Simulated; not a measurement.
Energy of a hypothetical SiC crystal (generated cinnabar-type cell, space group No. 180 once relaxed) less that of 3C-SiC, by level of theory

No measured value is used here.

```
level (code)         value (meV/atom)
-------------------  ----------------
PBE                      ___
PBEsol                   531
PBE-D3(BJ)               542
```

Fill in the missing entries.


- PBE, value (meV/atom): 565

Each level is taken at its own relaxed cell. The program's density-functional and Hartree–Fock values are scalar-relativistic unless marked +SOC, with PAW data made under PBE.
